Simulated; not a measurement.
Here is the system:

```yaml
crystal:
  lattice:
    - [3.55827, 0.00000, 0.00000]
    - [0.00000, 3.55827, 0.00000]
    - [1.77914, -1.77914, 2.51608]
  atoms:
    - { symbol: Hf, position: [0.00000, 0.00000, 0.00000] }
    - { symbol: O, position: [0.25000, 0.25000, 0.50000] }
    - { symbol: O, position: [0.75000, 0.75000, 0.50000] }
```

Space group of this cell: Fm-3m, fluorite. The cell is taken as given; by r2SCAN its mean pressure is 4.4 GPa.

The current runs along the normal of the first two printed vectors, the (001) plane. All runs by the program, plane waves and PAW, without spin-orbit coupling; the base is r2SCAN.

| run | mean pressure (GPa) | gap (eV) | mid-gap κ (1/Å) |
|---|---|---|---|
| base | 4.4 | 4.34 | 0.298 |
| all lengths scaled by 0.98 | 24.2 | ___ | 0.298 |
| all lengths scaled by 1.02 | -10.8 | ___ | ___ |
| lengths across the current scaled by 0.98, ions clamped | 17.1 | 4.33 | 0.294 |
| lengths across the current scaled by 1.02, ions clamped | -6.2 | 4.08 | 0.299 |
| lengths along the current scaled by 0.97, ions clamped | 13.8 | 4.11 | 0.302 |
| lengths along the current scaled by 1.03, ions clamped | -3.6 | ___ | ___ |

### Question
What belongs in the gaps?

### Answer

- all lengths scaled by 0.98, gap (eV): 4.50
- all lengths scaled by 1.02, gap (eV): 4.18
- all lengths scaled by 1.02, mid-gap κ (1/Å): 0.295
- lengths along the current scaled by 1.03, ions clamped, gap (eV): 4.07
- lengths along the current scaled by 1.03, ions clamped, mid-gap κ (1/Å): 0.289
